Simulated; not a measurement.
A self-consistent single point of SiF4 (I-43m, 5 atoms in the cell) with the unnamed code.

Method of the run: HSE06, default PAW files made with PBE (plane waves; the unnamed code).

```
SiF4
1.0
   -2.61171     2.61171     2.61171
    2.61171    -2.61171     2.61171
    2.61171     2.61171    -2.61171
Si F
1 4
Cartesian
  0.00000   0.00000   0.00000
  1.71720  -1.71720   1.71720
  0.89451   0.89451   0.89451
 -1.71720   1.71720   1.71720
  1.71720   1.71720  -1.71720
```

Reference input (self-consistent single point, DFT, HSE06, plane waves, default PAW files made with PBE): basis.ecutwfc = 420 eV; kpoints.mp_grid.grid = 6 6 6; hamiltonian.xc = hse06; hamiltonian.pseudopotentials = {kind: paw} (the program's default PAW files); scf.occupations.method = fixed. This run's input differs from it in these lines:

Unnamed-code input:
```diff
@@ -15,3 +15,3 @@
 kpoints:
-  mp_grid: { grid: [6, 6, 6] }
+  mp_grid: { grid: [5, 5, 5], shift: [0.5, 0.5, 0.5] }
 hamiltonian:
```

The program printed (abridged):

```
   [... inner SCF lines left out ...]
SCF 1 stopped early in 2 iterations: F = -3873.746923 eV  dr2 = 2.70e-5
Functional: x = pbe(κ = 0.804, μ = 0.2195149727645171) + 0.25 (exact − pbe) at short range (hse, ω = 0.20786987370883472 Å⁻¹), c = pbe(β = 0.06672455060314922); HSE06 as pw.x's `hse` composes it (authors' and Libxc's form: `xc: wpbeh`)
Exchange kernel: α = 0.2500, screened, ω = 0.2079 Å⁻¹, Wigner–Seitz truncation, v(0) = 1046.4318 eV·Å³, q-mesh 5×5×5, nearest image of the exchange supercell L = 22.62 Å, pair-density grid 20×20×20, without the augmentation charges, whose exchange [...]
SCF 2 stopped early in 6 iterations: F = -3873.776553 eV  dr2 = 2.69e-7
hybrid outer 1: dexx = +1.009e-2 eV, tail = 1.35e-5 eV
Exchange kernel: α = 0.2500, screened, ω = 0.2079 Å⁻¹, Wigner–Seitz truncation, v(0) = 1046.4318 eV·Å³, q-mesh 5×5×5, nearest image of the exchange supercell L = 22.62 Å, pair-density grid 20×20×20, without the augmentation charges, whose exchange [...]
SCF 3 converged in 4 iterations: F = -3873.776845 eV  dr2 = 3.09e-10
hybrid outer 2: dexx = +2.601e-7 eV, tail = 6.84e-9 eV, Δε = 4.85e-4 eV (about 1.12e-5 eV left of the loop's levels), ΔF = 3.44e-3 eV/Å (tail 3.89e-4)
hybrid SCF converged: 2 outer / 10 inner (+2 warm-up), last move |dexx| = 2.60e-7 eV, tail = 6.84e-9 eV
Stability not checked (fock_operator)
Free energy (F): -3873.776845 eV
Frozen-core exchange: fock
Internal energy: -3873.776845 eV  (E = F + TS)
E sigma→0 (E₀):  -3873.776845 eV
Fermi energy:    -4.031126 eV
--- Forces (eV/Å), atoms counted from 1 ---
  atom   1  Si     0.00000000    -0.00000000     0.00000000
  atom   2  F     -0.18754598     0.18754598    -0.18754598
  atom   3  F      0.18754598     0.18754598     0.18754598
  atom   4  F      0.18754598    -0.18754598    -0.18754598
  atom   5  F     -0.18754598    -0.18754598     0.18754598
--- Stress (GPa, compression-positive) ---
        3.579691       0.000000      -0.000000
        0.000000       3.579691       0.000000
        0.000000       0.000000       3.579691
  P = ⅓ Tr σ = 3.5797 GPa (35.797 kbar)
  The stress holds the Pulay correction. Without it, at fixed plane waves, as pw.x and ABINIT print it: P = 3.2614 GPa
```

The run converged, with 12 iterations in all over 3 SCF loops. Against the reference run the free energy hardly moves (within 1 meV/atom), the pressure stays at 3.58 GPa, the largest force stays at 0.325 eV/Å and the gap on the mesh goes from 10.447 to 10.79 eV.

The starting cell comes from a database of computed structures (which also holds hypothetical and non-ambient phases and stackings), without a prior relaxation at this level. Its lattice was rescaled by a random factor within 2.5 % of one. The unnamed code's pressure includes its estimate of the finite-basis (Pulay) stress. Another mesh or the band path of this cell gives a smaller gap, so this value is not converged in the mesh.

Cost on one core of a shared machine: roughly 70 s.
